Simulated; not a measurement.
Take Ba3PbO in the anti-perovskite structure (space group Pm-3m, No. 221; a = 5.413 Å) as the base. Axes: x, y, z lie along the cube axes.

Now apply this change: uniaxial strain ε_yy = −3.12 %, all other strain components held at zero; the atoms relax in the strained cell.

Levels (PAW): PBEsol (420 eV, scalar-relativistic without spin-orbit coupling); PBEsol+SOC (420 eV, with spin-orbit coupling).

The geometry is relaxed with PBEsol.

| Quantity | Value |
|---|---|
| PBEsol pressure | 1.4 GPa |

Task: How does going to PBEsol+SOC change the pressure?

Result: The pressure decreases by 0.2 GPa (1.4 GPa → 1.2 GPa).

Single points use the geometry relaxed with PBEsol. The spin-orbit shifts are approximate. Whether these cells are dynamically stable was not tested. The runs without spin-orbit coupling are not spin-polarised.
